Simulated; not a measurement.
Effective masses and thermopower of AlP (Imm2)

```
CELL_PARAMETERS angstrom
     -0.02227     2.71416     2.75649
      2.71416    -0.02227     2.75649
      2.69189     2.69189     0.00000
ATOMIC_POSITIONS crystal
  Al 0.00126 0.00126 0.99874
  P  0.74874 0.74874 0.75126
```

Level of theory: PBEsol with spin-orbit coupling, rigid bands (plane waves, PAW). Condition of this run: uniaxial stress along [110] of 2 GPa (compression positive) (the target of the relaxation). Geometry: cell and atoms relaxed with PBEsol, then loaded as said.

The band gap is 1.31 eV, the electron conductivity mass (300 K, dilute) is 0.38 (x), 0.38 (y), 0.27 (z) mₑ and the hole conductivity mass (300 K, dilute) is 0.42 (x), 0.42 (y), 0.68 (z) mₑ. The effective density of states N_c (300 K) is 1.2e19 cm⁻³. The effective density of states N_v (300 K) is 2.2e19 cm⁻³ and the density-of-states mass, electrons comes out as 0.61 mₑ. The density-of-states mass, holes is 0.92 mₑ and the Seebeck coefficient, n-type 1e19 cm⁻³, 300 K is -244 μV/K. The best n-type power factor at 300 K for τ = 10 fs (best of x, y and z; densities from 1e16 to 1e21 cm⁻³ tried, whether or not they can be reached) is 7.4 μW/(cm·K²) at 1e20 cm⁻³, the Seebeck coefficient, p-type 1e19 cm⁻³, 300 K comes out as 316 μV/K and the best p-type power factor at 300 K for τ = 10 fs (best of x, y and z; densities from 1e16 to 1e21 cm⁻³ tried, whether or not they can be reached) is 22 μW/(cm·K²) at 3e20 cm⁻³.

The masses are those along the Cartesian axes, which under this stress aren't the principal axes in the xy plane. For dilute holes the xy component of the conductivity is nearly as large as the xx component, so holes are far lighter along [110] than along [1-10], though x and y look alike.

Rigid bands; masses and Seebeck coefficients take one relaxation time τ for all states and one kind of carrier; polarons and phonon drag are left out.
